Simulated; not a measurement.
## What Be → C does to BeTe

The parent structure is BeTe in the zinc blende structure (space group F-43m, No. 216; a = 5.657 Å).

Modification: full substitution Be → C, then cell and atoms are relaxed.

Method: DFT with r2SCAN, PAW potentials and a 500 eV plane-wave cutoff, no spin-orbit coupling, earlier PAW set. Settings: 15×15×15 k-points, 0.05 eV Fermi–Dirac smearing, for the changed cell.

The lattice parameter a decreases by 0.181 Å (5.657 Å → 5.476 Å) and the shortest interatomic distance falls by 0.078 Å (2.449 Å → 2.371 Å). The band gap goes from 2.38 eV to zero.

Final structure:

```xyz
2
Lattice="0.0000 2.7382 2.7382 2.7382 0.0000 2.7382 2.7382 2.7382 0.0000" Properties=species:S:1:pos:R:3 pbc="T T T"
Te     1.3691     1.3691     1.3691
C      0.0000     0.0000     0.0000
```

Spin-orbit coupling, missing from the scalar runs, can matter with Te. No phonon test of stability was made. As relaxed here, TeC is a hypothetical phase, not in the database extracts checked. All final runs are without spin polarisation.
